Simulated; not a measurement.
Consider a 16-atom cell of (Pb,Sn)Se started in the rock salt structure, site fractions Pb 0.375, Sn 0.625, short-range order -0.07 in the first shell of the mixed sites (0 is random, a negative value favours unlike neighbours), space group R-3m at the end, an ordered arrangement that its symmetry holds. Its start:

```
CELL_PARAMETERS angstrom
      0.00000     6.11593     6.11593
      6.11593     0.00000     6.11593
      6.11555     6.11555     0.00038
ATOMIC_POSITIONS crystal
  Sn 0.00000 0.00000 0.00000
  Sn 0.00000 0.00000 0.50000
  Sn 0.00000 0.50000 0.00000
  Pb 0.00000 0.50000 0.50000
  Sn 0.50000 0.00000 0.00000
  Pb 0.50000 0.00000 0.50000
  Sn 0.50000 0.50000 0.00000
  Pb 0.50000 0.50000 0.50000
  Se 0.25000 0.25000 0.24849
  Se 0.24926 0.24926 0.75221
  Se 0.25000 0.75151 0.24849
  Se 0.24849 0.75000 0.75151
  Se 0.75151 0.25000 0.24849
  Se 0.75000 0.24849 0.75151
  Se 0.75074 0.75074 0.24779
  Se 0.75000 0.75000 0.75151
```

The mixing enthalpy is taken against the end members in the rock salt type (which need not be the stable form of SnSe), relaxed in the same cell and mesh, with SnSe held in the symmetric form, which may not be a minimum.

Method: PBE (plane waves to 420 eV, PAW). No spin–orbit coupling; with elements this heavy it can move edges by tenths of an eV. Its k-point mesh 4×4×4, Fermi–Dirac width 0.01 eV.

```csv
end member,weight,volume per atom (Å³)
PbSe,0.375,30.12
SnSe,0.625,27.82
```

Predict the alloy's volume, bond lengths, mixing enthalpy and gap.


| Item | Value |
|---|---|
| volume per atom | 28.62 Å³ |
| Se–Sn bonds | 3.039 Å on average, from 3.026 to 3.059 (30) |
| Pb–Se bonds | 3.092 Å on average, from 3.092 to 3.092 (18) |
| mixing enthalpy per site of the mixed sublattice | 10 meV |
| departure of the mean lattice parameter from Vegard's line | under 0.15 %, inside the noise of the relaxations |
| PBE gap over the mesh and listed points off it | closed or nearly so |
